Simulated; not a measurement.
Here is the system:

Host crystal: rock-salt TiC, a metal or without a clear band gap (PBE).

End structure of Br on the 1x1 (100) surface of rock-salt TiC (cut with top plane C + Ti), one in a 2x2 cell, started at the site 'top Ti':

```xyz
33
Lattice="6.1278 0.0000 0.0000 0.0000 6.1278 0.0000 0.0000 0.0000 25.5000" Properties=species:S:1:pos:R:3 pbc="T T T"
C      0.0000     0.0000     9.4610
C      0.0000     3.0639     9.4610
C      3.0639     0.0000     9.4610
C      3.0639     3.0639     9.4610
Ti     1.5320     1.5320     9.5815
Ti     1.5320     4.5959     9.5815
Ti     4.5959     1.5320     9.5815
Ti     4.5959     4.5959     9.5815
C      1.5320     1.5320    11.6665
C      1.5320     4.5959    11.6665
C      4.5959     1.5320    11.6665
C      4.5959     4.5959    11.6665
Ti     0.0000     0.0000    11.6842
Ti     0.0000     3.0639    11.6842
Ti     3.0639     0.0000    11.6842
Ti     3.0639     3.0639    11.6842
C      0.0000     0.0000    13.8403
C      0.0000     3.0639    13.8148
C      3.0639     0.0000    13.8181
C      3.0639     3.0639    13.8403
Ti     1.5433     1.5206    13.8328
Ti     1.5433     4.6072    13.8328
Ti     4.5845     1.5206    13.8328
Ti     4.5845     4.6072    13.8328
C      1.5145     1.5495    16.0101
C      1.5145     4.5784    16.0101
C      4.6134     1.5495    16.0101
C      4.6134     4.5784    16.0101
Ti     0.0000     0.0000    15.9288
Ti     0.0000     3.0639    15.9033
Ti     3.0639     0.0000    16.1495
Ti     3.0639     3.0639    15.9288
Br     3.0639     0.0000    18.6328
```

Set-up: 33 atoms, 6.6 Å thick at the start under the adsorbate (thin: gaps and levels are the slab's own); mesh 5x5x1; 0.1 eV smearing; dipole correction on; 16 atoms held, the rest relaxed; symmetry of the start imposed; no spin, no spin-orbit, no U, no dispersion correction. At the end it is bonded to Ti. In PBE it is, or lies within 0.03 eV of, the lowest of the starts that converged.

A negative adsorption energy means that the adsorbate is more stable on the surface than in its reference.

### Question
Estimate the change of the step from the bottom to the top vacuum level, against the clean slab that PBE returns for this input.

### Answer
1.80 eV

### Question
Predict the change of the work function from PBE.

### Answer
1.86 eV

### Question
Give the adsorption energy against ½ Br2(g) at the level PBE.

### Answer
-0.57 eV

### Question
Give the work function of the top face at the level PBE.

### Answer
6.31 eV
